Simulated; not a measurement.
Base system: BP in the zinc blende structure (space group F-43m, No. 216; a = 4.548 Å). Axes: x, y, z lie along the cube axes.

Computed with plane-wave PAW DFT at the PBE level (unnamed code 420 eV), spin-orbit coupling left out.

Strains are applied to the cell and any free atomic positions relax; under biaxial strain the out-of-plane vector relaxes too.

One change was made to it. Results:

```tsv
quantity	base	after
volume per atom	11.76 Å³	12.30 Å³
energy relative to the base (free energy F)	0 meV/atom	+19 meV/atom
```

Question: Name the change that was made.
(A) biaxial strain −1.25 %, plane normal [111], relaxed out of plane
(B) biaxial strain +1.25 %, plane normal [111], relaxed out of plane
(C) biaxial strain +2.50 %, plane normal [111], relaxed out of plane
(D) biaxial strain +0.83 %, plane normal [111], relaxed out of plane

Answer: C, biaxial strain +2.50 %, plane normal [111], relaxed out of plane. For comparison, the energy relative to the base in the other runs: biaxial strain +0.83 %, plane normal [111], relaxed out of plane gives +2.2 meV/atom; biaxial strain −1.25 %, plane normal [111], relaxed out of plane gives +5.2 meV/atom; biaxial strain +1.25 %, plane normal [111], relaxed out of plane gives +4.9 meV/atom.

Whether these cells are dynamically stable was not tested.
